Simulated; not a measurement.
# YN under a change: tensor shear ε_xy = +0.86 %

Start from YN in the rock salt structure (space group Fm-3m, No. 225; a = 4.820 Å). Axes: x, y, z lie along the cube axes.

The change: tensor shear ε_xy = +0.86 % (engineering shear γ = 0.0172), atoms relaxed at fixed cell.

Method: DFT with LDA, PAW potentials and a 420 eV plane-wave cutoff, spin-orbit coupling left out. Γ-centred 12×12×12 mesh, Fermi–Dirac width 0.05 eV.

| quantity | base | changed | shift |
|---|---|---|---|
| volume per atom | 14.00 Å³ | 13.99 Å³ | -0.001 Å³ |
| space group | Fm-3m (No. 225) | Immm (No. 71) | – |
| shortest interatomic distance | 2.410 Å | 2.410 Å | 0.000 Å |
| energy relative to the base (free energy F) | 0 meV/atom | +1.7 meV/atom | +1.7 meV/atom |
| pressure (mean of the normal stresses, compression positive) | 0.0 GPa | 0.0 GPa | 0.0 GPa |
| band gap | zero | zero | – |
| stress (xx, yy, zz, yz, xz, xy; compression positive) (rough) | – | (0.0, 0.0, 0.0, 0.0, 0.0, -2.2) GPa | – |

Final structure:

```yaml
crystal:
  lattice:
    - [0.02073, 2.40990, 2.40990]
    - [2.40990, 0.02073, 2.40990]
    - [2.43062, 2.43062, 0.00000]
  atoms:
    - { symbol: Y, position: [0.00000, 0.00000, 0.00000] }
    - { symbol: N, position: [0.50000, 0.50000, 0.50000] }
```

The mesh was chosen for an insulator and is coarse for the gapless case. Without a gap, meshes like the base's 12×12×12 leave anisotropic stresses uncertain by several tenths of a GPa, and small strain energies with them. The cells carry an imposed strain or load. Whether these cells are dynamically stable was not tested. The final runs are not spin-polarised. Gaps under 0.05 eV, about the width of the smearing, are given as zero. The zero or small gap of YN can change with the level of theory.
